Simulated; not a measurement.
**Hypothetical Fmmm Cl, pressure series**

The reference is Cl (space group Fmmm, No. 69; a = 3.6037 Å, b = 3.7422 Å, c = 13.9164 Å; a hypothetical phase, not in the database extracts checked).

Cell and atoms are relaxed at each pressure.

The values are results of an electronic-structure code, r2SCAN+rVV10, PAW, cutoff 500 eV, scalar-relativistic without spin-orbit coupling, not measurements.

Notes on the quantities. enthalpy: H = E + PV relative to the base's energy.

```json
[
 {"variant": "base", "enthalpy": "–", "shortest interatomic distance": "2.598 Å", "density": "2.51 g/cm³"},
 {"variant": "pressure −1 GPa", "enthalpy": "-0.15 eV/atom", "shortest interatomic distance": "2.614 Å", "density": "2.30 g/cm³"},
 {"variant": "pressure 3 GPa", "enthalpy": "+0.41 eV/atom", "shortest interatomic distance": "2.562 Å", "density": "2.78 g/cm³"},
 {"variant": "pressure 7 GPa", "enthalpy": "+0.92 eV/atom", "shortest interatomic distance": "2.526 Å", "density": "3.01 g/cm³"},
 {"variant": "pressure 15 GPa", "enthalpy": "+1.85 eV/atom", "shortest interatomic distance": "2.474 Å", "density": "3.33 g/cm³"},
 {"variant": "pressure 30 GPa", "enthalpy": "+3.40 eV/atom", "shortest interatomic distance": "2.405 Å", "density": "3.77 g/cm³"},
 {"variant": "pressure 50 GPa", "enthalpy": "+5.23 eV/atom", "shortest interatomic distance": "2.344 Å", "density": "4.22 g/cm³"},
 {"variant": "pressure 75 GPa", "enthalpy": "+7.30 eV/atom", "shortest interatomic distance": "2.287 Å", "density": "4.65 g/cm³"},
 {"variant": "pressure 100 GPa", "enthalpy": "+9.20 eV/atom", "shortest interatomic distance": "2.241 Å", "density": "5.02 g/cm³"}
]
```

Under pressure a and c shrink far more than b, so the cell at high pressure is far from its starting form. Load acts through the strain it causes; cell and atoms are relaxed under it. No phonon test of stability was made. No other phases were tried under pressure. The base started from a black-phosphorus-type cell (Cmce) and relaxed to Fmmm at this level. It holds no Cl₂ molecules, unlike real solid chlorine, a molecular crystal that is also Cmce.
